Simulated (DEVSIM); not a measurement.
Device: abrupt InP n-p junction, at 300 K.

```csv
layer (left to right),material,thickness (μm),Nd (cm⁻³),Na (cm⁻³),τn (s),τp (s)
1,InP,2.40,5e16,-,2.4e-9,2.4e-9
2,InP,3.90,-,3e15,2.4e-9,2.4e-9
```

Left contact: ohmic. Right contact: ohmic. Voltage is applied to the left contact. Recombination: SRH at mid-gap, Auger. Mobility is constant in doping.

This is a model device: material constants are rounded textbook-type values typed into the input, and sizes, dopings and lifetimes were drawn at random. Values at 300 K.

```csv
parameter,InP
gap (eV),1.344
affinity (eV),4.38
permittivity,12.5
Nc (cm⁻³),5.7e17
Nv (cm⁻³),1.1e19
μn (cm²/Vs),5200
μp (cm²/Vs),170
Cn (cm⁶/s),9e-31
Cp (cm⁶/s),9e-31
```

Simulated with DEVSIM: 1D drift-diffusion, Boltzmann statistics, complete ionisation; no tunnelling, impact ionisation, image-force lowering or self-heating.

Q: Tabulate band edges, carrier densities and field at 10.0 V on the left contact.

A: Energies count from the Fermi level of the right contact; mesh points crowd at the junctions.

```json
[
 {"x (μm)": "0.000", "Ec (eV)": "-9.937", "Ev (eV)": "-11.281", "n (cm⁻³)": "5.0e16", "p (cm⁻³)": "< 1e2", "field (V/cm)": "≈ 0"},
 {"x (μm)": "0.02583", "Ec (eV)": "-9.937", "Ev (eV)": "-11.281", "n (cm⁻³)": "5.0e16", "p (cm⁻³)": "< 1e2", "field (V/cm)": "≈ 0"},
 {"x (μm)": "0.07890", "Ec (eV)": "-9.937", "Ev (eV)": "-11.281", "n (cm⁻³)": "5.0e16", "p (cm⁻³)": "< 1e2", "field (V/cm)": "≈ 0"},
 {"x (μm)": "0.1879", "Ec (eV)": "-9.937", "Ev (eV)": "-11.281", "n (cm⁻³)": "5.0e16", "p (cm⁻³)": "< 1e2", "field (V/cm)": "≈ 0"},
 {"x (μm)": "0.5301", "Ec (eV)": "-9.937", "Ev (eV)": "-11.281", "n (cm⁻³)": "5.0e16", "p (cm⁻³)": "< 1e2", "field (V/cm)": "≈ 0"},
 {"x (μm)": "1.115", "Ec (eV)": "-9.937", "Ev (eV)": "-11.281", "n (cm⁻³)": "5.0e16", "p (cm⁻³)": "< 1e2", "field (V/cm)": "≈ 0"},
 {"x (μm)": "1.804", "Ec (eV)": "-9.937", "Ev (eV)": "-11.281", "n (cm⁻³)": "5.0e16", "p (cm⁻³)": "< 1e2", "field (V/cm)": "≈ 0"},
 {"x (μm)": "2.187", "Ec (eV)": "-9.937", "Ev (eV)": "-11.281", "n (cm⁻³)": "5.0e16", "p (cm⁻³)": "< 1e2", "field (V/cm)": "130"},
 {"x (μm)": "2.309", "Ec (eV)": "-9.852", "Ev (eV)": "-11.196", "n (cm⁻³)": "1.9e15", "p (cm⁻³)": "< 1e2", "field (V/cm)": "30000"},
 {"x (μm)": "2.368", "Ec (eV)": "-9.550", "Ev (eV)": "-10.894", "n (cm⁻³)": "1.6e10", "p (cm⁻³)": "< 1e2", "field (V/cm)": "72000"},
 {"x (μm)": "2.397", "Ec (eV)": "-9.311", "Ev (eV)": "-10.655", "n (cm⁻³)": "1500000", "p (cm⁻³)": "180", "field (V/cm)": "93000"},
 {"x (μm)": "2.432", "Ec (eV)": "-8.979", "Ev (eV)": "-10.323", "n (cm⁻³)": "940", "p (cm⁻³)": "780", "field (V/cm)": "94000"},
 {"x (μm)": "2.493", "Ec (eV)": "-8.421", "Ev (eV)": "-9.765", "n (cm⁻³)": "930", "p (cm⁻³)": "1900", "field (V/cm)": "91000"},
 {"x (μm)": "2.618", "Ec (eV)": "-7.319", "Ev (eV)": "-8.664", "n (cm⁻³)": "910", "p (cm⁻³)": "4300", "field (V/cm)": "86000"},
 {"x (μm)": "3.012", "Ec (eV)": "-4.282", "Ev (eV)": "-5.626", "n (cm⁻³)": "850", "p (cm⁻³)": "15000", "field (V/cm)": "68000"},
 {"x (μm)": "3.691", "Ec (eV)": "-0.640", "Ev (eV)": "-1.984", "n (cm⁻³)": "600", "p (cm⁻³)": "55000", "field (V/cm)": "39000"},
 {"x (μm)": "4.894", "Ec (eV)": "1.131", "Ev (eV)": "-0.213", "n (cm⁻³)": "< 1e2", "p (cm⁻³)": "3.0e15", "field (V/cm)": "49"},
 {"x (μm)": "5.632", "Ec (eV)": "1.132", "Ev (eV)": "-0.212", "n (cm⁻³)": "< 1e2", "p (cm⁻³)": "3.0e15", "field (V/cm)": "≈ 0"},
 {"x (μm)": "6.061", "Ec (eV)": "1.132", "Ev (eV)": "-0.212", "n (cm⁻³)": "< 1e2", "p (cm⁻³)": "3.0e15", "field (V/cm)": "≈ 0"},
 {"x (μm)": "6.197", "Ec (eV)": "1.132", "Ev (eV)": "-0.212", "n (cm⁻³)": "< 1e2", "p (cm⁻³)": "3.0e15", "field (V/cm)": "≈ 0"},
 {"x (μm)": "6.263", "Ec (eV)": "1.132", "Ev (eV)": "-0.212", "n (cm⁻³)": "< 1e2", "p (cm⁻³)": "3.0e15", "field (V/cm)": "≈ 0"},
 {"x (μm)": "6.300", "Ec (eV)": "1.132", "Ev (eV)": "-0.212", "n (cm⁻³)": "< 1e2", "p (cm⁻³)": "3.0e15", "field (V/cm)": "≈ 0"}
]
```
